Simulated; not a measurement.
## BeS: response to strain

The reference is BeS in the zinc blende structure (space group F-43m, No. 216; a = 4.796 Å). Axes: x, y, z lie along the cube axes.

Strains are applied to the cell and any free atomic positions relax; under biaxial strain the out-of-plane vector relaxes too.

Method: LDA, no SOC.

Candidates:
(a) biaxial strain −0.50 %, plane normal [001], relaxed out of plane
(b) biaxial strain −1.50 %, plane normal [001], relaxed out of plane
(c) biaxial strain −2.00 %, plane normal [001], relaxed out of plane

Notes on the quantities. in-plane stress: mean in-plane stress (compression positive).

### Question
Order them by in-plane stress, highest first.

### Answer
(c) biaxial strain −2.00 %, plane normal [001], relaxed out of plane (+3.9 GPa), (b) biaxial strain −1.50 %, plane normal [001], relaxed out of plane (+2.9 GPa), (a) biaxial strain −0.50 %, plane normal [001], relaxed out of plane (+0.9 GPa)

Stability against distortions was not tested.
